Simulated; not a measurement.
Base system: Mg2Ge in the anti-fluorite structure (space group Fm-3m, No. 225).

```yaml
crystal:
  lattice:
    - [0.00000, 3.18222, 3.18222]
    - [3.18222, 0.00000, 3.18222]
    - [3.18222, 3.18222, 0.00000]
  atoms:
    - { symbol: Ge, position: [0.00000, 0.00000, 0.00000] }
    - { symbol: Mg, position: [0.25000, 0.25000, 0.25000] }
    - { symbol: Mg, position: [0.75000, 0.75000, 0.75000] }
```

Levels (PAW): PBEsol (420 eV, no SOC); r2SCAN (500 eV, scalar-relativistic without spin-orbit coupling); HSE06 (420 eV, spin-orbit coupling left out).

One geometry, relaxed with PBEsol, under each level:

Notes on the quantities. hole mass: degenerate bands, along [100].

| level | band gap | lowest conduction level above the VBM at special points | electron mass | hole mass | pressure |
|---|---|---|---|---|---|
| PBEsol | 0.08 eV | X 0.08 eV; U 0.69 eV; K 0.69 eV; Γ 1.03 eV | 0.55 mₑ along k, 0.18 mₑ across (at X) | – | 0.00 GPa |
| r2SCAN | 0.44 eV | X 0.44 eV; U 1.08 eV; K 1.08 eV; Γ 1.67 eV | 0.53 mₑ along k, 0.19 mₑ across (at X) | 0.11, 0.34, 0.34 mₑ (at Γ) | 0.07 GPa |
| HSE06 | … | … | – | – | – |

Question: Give the withheld HSE06 results.

Answer: 
- HSE06, band gap: 0.51 eV
- HSE06, lowest conduction level above the VBM at special points: X 0.51 eV; U 1.16 eV; K 1.16 eV; Γ 1.76 eV

Single points use the geometry relaxed with PBEsol. Their cutoffs differ, which shifts pressures a little. The hybrid gap comes from the SCF mesh plus the semilocal run's edge points and a few special points and is an upper bound. Effective masses come from finite differences of ±0.01 Å⁻¹. Along k means along the line from Γ to the band edge. Stability against distortions was not tested. A zero or small gap of Mg2Ge can be the functional's error rather than a property of the material.
